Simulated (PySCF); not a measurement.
PySCF 2.14.0, unrestricted WB97X/def2-svp, df: C[CH]NC(C)C, charge 0, multiplicity 2, 18 atoms. The geometry is a generated start, not checked to be a minimum at this level.

- task = energy
- method = wb97x
- basis = def2-svp
- two-electron scheme = density fitting
- mol.max_memory = 3000 MB
- mf.max_cycle = 100
- mf.conv_tol = 1e-09 (default)
- mf.grids.level = 3 (default)
- basis functions = 144
- grid points = 202192

```xyz
18

C      2.8119     0.2794    -0.0029
C      1.3921     0.5765     0.3247
N      0.4259    -0.2928    -0.1816
C     -0.9310    -0.3165     0.3303
C     -1.5536     1.0761     0.2828
C     -1.7344    -1.2926    -0.5273
H      3.0341     0.3852    -1.0750
H      3.0706    -0.7443     0.2795
H      3.4655     0.9603     0.5360
H      1.0956     1.6098     0.3976
H      0.7976    -1.2222    -0.3328
H     -0.9505    -0.6684     1.3801
H     -1.4456     1.4965    -0.7137
H     -1.0733     1.7381     0.9976
H     -2.6103     1.0174     0.5289
H     -1.3065    -2.2922    -0.4778
H     -2.7638    -1.3451    -0.1834
H     -1.7243    -0.9651    -1.5631
```

Charge 0 and multiplicity 2 are set for this test and not shown to be the ground state.

With the defaults (mf.diis = true, mf.DIIS = CDIIS, newton = off, mf.init_guess = minao, mf.level_shift = 0, mf.diis_space = 8, mf.damp = 0, mf.diis_start_cycle = 1) it converges in 13 Fock builds. One run each on 2 threads, 1 BLAS thread, with these changes:
- mf.level_shift = 0.3 Hartree
- mf.DIIS = ADIIS
- mf.init_guess = mod_huckel
- newton = Hessian by the SCF's own integrals
- mf.damp = 0.3, mf.diis_start_cycle = 4
- mf.diis_space = 5
- mf.diis = false
- mf.init_guess = huckel
- mf.level_shift = 0.1 Hartree

Which of these changes keep the SCF from converging, or lead it to another solution?

No convergence: mf.diis = false (the run ends without SCF convergence in 100 cycles). The rest reach the solution of the defaults.

```tsv
setting	Fock builds	end
the defaults	13	same solution
mf.init_guess = mod_huckel	14	same solution
mf.level_shift = 0.1 Hartree	14	same solution
mf.damp = 0.3, mf.diis_start_cycle = 4	14	same solution
mf.init_guess = huckel	14	same solution
mf.diis_space = 5	15	same solution
mf.level_shift = 0.3 Hartree	17	same solution
mf.DIIS = ADIIS	21	same solution
newton = Hessian by the SCF's own integrals	21	same solution
mf.diis = false	101	no convergence
```

Under newton the count holds the products with the orbital Hessian.
